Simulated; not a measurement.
Input and output of a self-consistent single point for the (001) slab of Rb2ZnF4 (cut from a parent of space group no. 139; 14 atoms in the cell) (unnamed code).

Computed with PBEsol, default PAW files made with PBE (plane waves; the unnamed code).

The change in words: vacuum of 6 angstrom (first run: 14 Å). Reference geometry:
```yaml
crystal:
  lattice:
    - [4.13518, 0.00000, 0.00000]
    - [0.00000, 4.13518, 0.00000]
    - [0.00000, 0.00000, 24.91681]
  atoms:
    - { symbol: Rb, position: [0.00000, 0.00000, 0.28134] }
    - { symbol: Rb, position: [0.50000, 0.50000, 0.71866] }
    - { symbol: Zn, position: [0.00000, 0.00000, 0.63769] }
    - { symbol: F, position: [0.00000, 0.00000, 0.71906] }
    - { symbol: F, position: [0.50000, 0.50000, 0.28093] }
    - { symbol: F, position: [0.00000, 0.50000, 0.63769] }
    - { symbol: F, position: [0.50000, 0.00000, 0.63769] }
    - { symbol: Rb, position: [0.50000, 0.50000, 0.55673] }
    - { symbol: Rb, position: [0.00000, 0.00000, 0.44327] }
    - { symbol: Zn, position: [0.50000, 0.50000, 0.36231] }
    - { symbol: F, position: [0.50000, 0.50000, 0.44368] }
    - { symbol: F, position: [0.00000, 0.00000, 0.55632] }
    - { symbol: F, position: [0.50000, 0.00000, 0.36231] }
    - { symbol: F, position: [0.00000, 0.50000, 0.36231] }
```

Reference input (self-consistent single point, DFT, PBEsol, plane waves, default PAW files made with PBE): basis.ecutwfc = 30.9 Ry; kpoints.mp_grid.grid = 5 5 1; hamiltonian.xc = pbesol; hamiltonian.pseudopotentials = {kind: paw} (the program's default PAW files); scf.occupations.method = fermi_dirac; scf.occupations.width = 0.0037 Ry. This run's input differs from it in these lines:

Unnamed-code input:
```diff
@@ -5,18 +5,18 @@
     - [0.00000000, 4.13517800, 0.00000000]
-    - [0.00000000, 0.00000000, 24.91680800]
+    - [0.00000000, 0.00000000, 16.91680100]
   atoms:
-    - { symbol: Rb, position: [0.00000000, 0.00000000, 0.28133700] }
-    - { symbol: Rb, position: [0.50000000, 0.50000000, 0.71866300] }
-    - { symbol: Zn, position: [0.00000000, 0.00000000, 0.63769400] }
-    - { symbol: F, position: [0.00000000, 0.00000000, 0.71906500] }
-    - { symbol: F, position: [0.50000000, 0.50000000, 0.28093500] }
-    - { symbol: F, position: [0.00000000, 0.50000000, 0.63769400] }
-    - { symbol: F, position: [0.50000000, 0.00000000, 0.63769400] }
-    - { symbol: Rb, position: [0.50000000, 0.50000000, 0.55672500] }
-    - { symbol: Rb, position: [0.00000000, 0.00000000, 0.44327500] }
-    - { symbol: Zn, position: [0.50000000, 0.50000000, 0.36230600] }
-    - { symbol: F, position: [0.50000000, 0.50000000, 0.44367700] }
-    - { symbol: F, position: [0.00000000, 0.00000000, 0.55632300] }
-    - { symbol: F, position: [0.50000000, 0.00000000, 0.36230600] }
-    - { symbol: F, position: [0.00000000, 0.50000000, 0.36230600] }
+    - { symbol: Rb, position: [0.00000000, 0.00000000, 0.17793100] }
+    - { symbol: Rb, position: [0.50000000, 0.50000000, 0.82206900] }
+    - { symbol: Zn, position: [0.00000000, 0.00000000, 0.70281000] }
+    - { symbol: F, position: [0.00000000, 0.00000000, 0.82266200] }
+    - { symbol: F, position: [0.50000000, 0.50000000, 0.17733800] }
+    - { symbol: F, position: [0.00000000, 0.50000000, 0.70281000] }
+    - { symbol: F, position: [0.50000000, 0.00000000, 0.70281000] }
+    - { symbol: Rb, position: [0.50000000, 0.50000000, 0.58355000] }
+    - { symbol: Rb, position: [0.00000000, 0.00000000, 0.41645000] }
+    - { symbol: Zn, position: [0.50000000, 0.50000000, 0.29719000] }
+    - { symbol: F, position: [0.50000000, 0.50000000, 0.41704200] }
+    - { symbol: F, position: [0.00000000, 0.00000000, 0.58295800] }
+    - { symbol: F, position: [0.50000000, 0.00000000, 0.29719000] }
+    - { symbol: F, position: [0.00000000, 0.50000000, 0.29719000] }
 basis:
```

Output (repeated stretches shortened):

```
SCF iter   1: F=—  HF=-25847.092819 eV  |F-HF|=—  |Δ(HF+E_count)|=         —  Δρ=1.14e-2  dr2=2.39e-1  ethr=1.77e-3  ⟨swp⟩=6.8  Hψ=1918  notcnv=0  defer=14
all-band conjugate gradients solve this SCF's bands
preconditioner: auto → Resta (q_TF=auto, 2.343 Å⁻¹)
SCF iter   2: F=—  HF=-25847.027653 eV  |F-HF|=—  |Δ(HF+E_count)|=   6.52e-2  Δρ=2.62e-3  dr2=8.35e-3  ethr=2.06e-4  ⟨swp⟩=2.0  Hψ=856  notcnv=0  defer=45
   [... lines left out ...]
SCF iter   5: F=—  HF=-25847.026515 eV  |F-HF|=—  |Δ(HF+E_count)|=   1.18e-4  Δρ=7.49e-5  dr2=1.05e-5  ethr=3.06e-7  ⟨swp⟩=2.0  Hψ=605  notcnv=0  defer=45
SCF iter   6: F=—  HF=-25847.026798 eV  |F-HF|=—  |Δ(HF+E_count)|=   2.83e-4  Δρ=3.98e-5  dr2=2.81e-6  ethr=9.06e-9  ⟨swp⟩=2.0  Hψ=743  notcnv=0  defer=45
SCF iter   7: F=—  HF=-25847.026797 eV  |F-HF|=—  |Δ(HF+E_count)|=   7.50e-7  Δρ=1.32e-5  dr2=3.00e-7  ethr=2.42e-9  ⟨swp⟩=2.0  Hψ=687  notcnv=0  defer=45
SCF iter   8: F=-25847.026797 eV  HF=-25847.026797 eV  |F-HF|=6.11e-9  |Δ(HF+E_count)|=   5.73e-9  Δρ=2.86e-6  dr2=1.76e-8  ethr=8.62e-11  ⟨swp⟩=11.8  Hψ=2123  notcnv=0
SCF 1 converged in 8 iterations: F = -25847.026797 eV  dr2 = 1.76e-8
Free energy (F): -25847.026797 eV
Internal energy: -25847.026797 eV  (E = F + TS)
E sigma→0 (E₀):  -25847.026797 eV
Fermi energy:    3.892588 eV
--- Forces (eV/Å), atoms counted from 1 ---
  atom   1  Rb     0.00000000     0.00000000     0.11059919
  atom   2  Rb    -0.00000000     0.00000000    -0.11059919
  atom   3  Zn    -0.00000000     0.00000000     0.10417242
  atom   4  F      0.00000000     0.00000000    -0.16285989
  atom   5  F     -0.00000000     0.00000000     0.16285989
  atom   6  F      0.00000000     0.00000000     0.00423633
  atom   7  F     -0.00000000     0.00000000     0.00423633
  atom   8  Rb     0.00000000     0.00000000     0.09420888
  atom   9  Rb    -0.00000000     0.00000000    -0.09420888
   [... lines left out ...]
  atom  14  F      0.00000000     0.00000000    -0.00423633
--- Stress (GPa, compression-positive) ---
       -0.806628       0.000000      -0.000000
        0.000000      -0.806628       0.000000
       -0.000000       0.000000      -1.038210
  P = ⅓ Tr σ = -0.8838 GPa (-8.838 kbar)
  The stress holds the Pulay correction. Without it, at fixed plane waves, as pw.x and ABINIT print it: P = -1.2660 GPa
```

The run converged in 8 iterations. Against the reference run the free energy stays essentially unchanged (within 1 meV/atom), the largest force moves little (0.166 to 0.163 eV/Å) and the gap on the mesh goes from 4.373 to 4.143 eV.

The starting cell comes from a database of computed structures (which also holds hypothetical and non-ambient phases and stackings), without a prior relaxation at this level. The slab is cut from that crystal, and its faces are unrelaxed. Its lattice was rescaled by up to half a per cent. Spin polarisation is off, though cut faces can carry moments; a gap of a slab can lie between surface states.
